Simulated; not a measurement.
```
CELL_PARAMETERS angstrom
      3.98670     0.00000     0.00000
      0.00000     3.98670    -0.06458
      0.00000    -0.06458     3.98670
ATOMIC_POSITIONS crystal
  K  0.00000 0.00000 0.00000
  Nb 0.50000 0.50000 0.50000
  O  0.00000 0.50000 0.50000
  O  0.50000 0.50000 0.00000
  O  0.50000 0.00000 0.50000
```

No spin polarisation.

All numbers come from PBEsol, PAW, 420 eV (no spin-orbit coupling), earlier PAW set. Γ-centred 8×8×8 mesh, Fermi–Dirac width 0.05 eV.

Question: What is the computed gap character?

Answer: Indirect, T → Γ.

Question: Predict the pressure (mean of the normal stresses, compression positive).

Answer: 0.04 GPa.

Question: Estimate the band gap.

Answer: 1.48 eV.

Question: Estimate the smallest direct gap.

Answer: 2.07 eV.

The cells carry an imposed strain or load. Stability against distortions was not tested. The cell was made from KNbO3 in the cubic perovskite structure (space group Pm-3m, No. 221) by this change: tensor shear ε_yz = −1.62 %. Many cubic perovskites are stable only at high temperature; tilts and polar distortions were not tested. This is not the structure that KNbO3 has at room temperature and ambient pressure.
